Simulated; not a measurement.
Cl on the 1x1 (110) surface of CoAl (cut with top plane Al + Co), one in a 1x1 cell, energies for each (11.5 Å²). Energies are against ½ Cl2(g), without zero-point or thermal terms; each row is named by its start.

Method: PBE (plane waves to 420 eV, PAW).

Slab: 9 atoms, 6.2 Å thick at the start under the adsorbate (thin: gaps and levels are the slab's own); k 10x8x1, smearing 0.1 eV, dipole-corrected; 4 atoms held, the rest relaxed; each run with such symmetry as its start has; no spin (magnetic order not tried), no spin-orbit, no U, no dispersion correction.

A negative adsorption energy means that the adsorbate is more stable on the surface than in its reference. Heights count from the host atoms within 0.3 Å of the top one.

| starting site | E_ads (eV) | height (Å) | nearest host atom (Å) | bonded to | Δ work function (eV) | lateral drift (Å) |
|---|---|---|---|---|---|---|
| top Al | -1.01 | 2.19 | Al 2.19 | Al | … | 0.0 |
| top Co | -1.36 | 2.16 | Co 2.18 | Co | 1.07 | 0.0 |
| hollow Al-Co-Co | … | 1.86 | Al 2.31 | Al + Co | … | 0.1 |
| hollow Al-Al-Co | -1.63 | 1.87 | Co 2.28 | Al + Co | 0.19 | 0.6 |

Q: Some entries are withheld; supply them.

A: 
- top Al, Δ work function (eV): 1.30
- hollow Al-Co-Co, E_ads (eV): -1.47
- hollow Al-Co-Co, Δ work function (eV): 0.18
